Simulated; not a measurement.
Unnamed-code run on SrF2 (I4mm, 3 atoms in the cell): self-consistent single point.

Method: PBE, PAW files (plane waves; the unnamed code).

The change in words: lattice scaled by 0.98; basis.ecutrho_ratio: default → 16. Reference geometry:
```
CELL_PARAMETERS angstrom
      0.00000     2.88550     2.88550
      2.88550     0.00000     2.88550
      2.88550     2.88550     0.00000
ATOMIC_POSITIONS crystal
  Sr 0.00866 0.00866 0.99134
  F  0.25000 0.25000 0.25000
  F  0.75000 0.75000 0.75000
```

Reference input (self-consistent single point, DFT, PBE, plane waves, PAW files): basis.ecutwfc = 30.9 Ry; kpoints.mp_grid.grid = 7 7 7; hamiltonian.xc = pbe; hamiltonian.pseudopotentials = {kind: paw} (the program's default PAW files); scf.occupations.method = fermi_dirac; scf.occupations.width = 0.0015 Ry. This run's input differs from it in these lines:

Unnamed-code input:
```diff
@@ -3,5 +3,5 @@
   lattice:
-    - [0.000000, 2.885500, 2.885500]
-    - [2.885500, 0.000000, 2.885500]
-    - [2.885500, 2.885500, 0.000000]
+    - [0.000000, 2.827790, 2.827790]
+    - [2.827790, 0.000000, 2.827790]
+    - [2.827790, 2.827790, 0.000000]
   atoms:
@@ -12,2 +12,3 @@
   ecutwfc: 30.9 Ry
+  ecutrho_ratio: 16
 kpoints:
```

The program printed (abridged):

```
SCF iter   1: F=—  HF=-5169.462282 eV  |F-HF|=—  |Δ(HF+E_count)|=         —  Δρ=1.33e-1  dr2=7.44e0  ethr=3.10e-3  ⟨swp⟩=10.1  Hψ=4632  notcnv=0
all-band conjugate gradients solve this SCF's bands
preconditioner: auto → none
SCF iter   2: F=—  HF=-5167.645929 eV  |F-HF|=—  |Δ(HF+E_count)|=    1.82e0  Δρ=8.73e-2  dr2=2.15e0  ethr=3.10e-3  ⟨swp⟩=4.0  Hψ=1895  notcnv=0
   [... lines left out ...]
SCF iter   5: F=—  HF=-5167.099234 eV  |F-HF|=—  |Δ(HF+E_count)|=   5.33e-3  Δρ=9.85e-4  dr2=4.19e-4  ethr=2.34e-5  ⟨swp⟩=3.0  Hψ=1338  notcnv=0
SCF iter   6: F=—  HF=-5167.099105 eV  |F-HF|=—  |Δ(HF+E_count)|=   1.29e-4  Δρ=1.67e-4  dr2=1.37e-5  ethr=1.74e-6  ⟨swp⟩=2.3  Hψ=999  notcnv=0
SCF iter   7: F=—  HF=-5167.099103 eV  |F-HF|=—  |Δ(HF+E_count)|=   2.14e-6  Δρ=1.71e-5  dr2=1.16e-7  ethr=5.71e-8  ⟨swp⟩=2.1  Hψ=1014  notcnv=0
SCF iter   8: F=-5167.099103 eV  HF=-5167.099103 eV  |F-HF|=8.77e-9  |Δ(HF+E_count)|=   2.16e-8  Δρ=3.95e-6  dr2=1.05e-8  ethr=4.17e-10  ⟨swp⟩=7.3  Hψ=3774  notcnv=0
SCF 1 converged in 8 iterations: F = -5167.099103 eV  dr2 = 1.05e-8
Free energy (F): -5167.099103 eV
Internal energy: -5167.099103 eV  (E = F + TS)
E sigma→0 (E₀):  -5167.099103 eV
Fermi energy:    7.537684 eV
--- Forces (eV/Å), atoms counted from 1 ---
  atom   1  Sr    -0.00000000     0.00000000    -0.30483312
  atom   2  F      0.00000000    -0.00000000     0.15240386
  atom   3  F     -0.00000000     0.00000000     0.15240386
--- Stress (GPa, compression-positive) ---
        8.793427       0.000000       0.000000
        0.000000       8.793427       0.000000
        0.000000       0.000000       8.709229
  P = ⅓ Tr σ = 8.7654 GPa (87.654 kbar)
  The stress holds the Pulay correction. Without it, at fixed plane waves, as pw.x and ABINIT print it: P = 8.4818 GPa
```

The run converged in 8 iterations. Against the reference run the free energy goes up by 34.5 meV/atom, the pressure goes from 3.28 to 8.77 GPa, the largest force goes from 0.234 to 0.305 eV/Å and the gap on the mesh goes from 7.047 to 7.397 eV.

The starting cell has typed, rounded lattice constants, without a prior relaxation at this level. Its lattice was rescaled by up to half a per cent. One atom was moved a little off its site on purpose. For this run, on top of that: lattice scaled by 0.98. The unnamed code's pressure includes its estimate of the finite-basis (Pulay) stress.
